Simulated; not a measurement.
MgO2H2 (P-3m1, No. 164), treated with LDA (plane waves, PAW).

Run with plane-wave cutoff 520 eV, 12×12×8 k mesh (along the axes of the cell as run), Fermi–Dirac smearing 0.01 eV, scalar-relativistic PAW data made under PBE.

Cell (relaxed at this level):

```
CELL_PARAMETERS angstrom
      1.54951    -2.68383     0.00000
      1.54951     2.68383     0.00000
      0.00000     0.00000     4.44160
ATOMIC_POSITIONS crystal
  Mg 0.00000 0.00000 0.00000
  H  0.33333 0.66667 0.45242
  H  0.66667 0.33333 0.54758
  O  0.33333 0.66667 0.23252
  O  0.66667 0.33333 0.76748
```

Question: Give the computed bulk modulus B0, band gap and pressure derivative B′ of the bulk modulus.

Answer: 
bulk modulus B0: 68.8 GPa
band gap: 4.67 eV (direct)
pressure derivative B′ of the bulk modulus: 6.9

Note: the volume lies 9 % below that of the published cell; the bulk modulus comes from volumes at which shape and atoms were relaxed.

Static lattice: no zero-point or thermal effects.
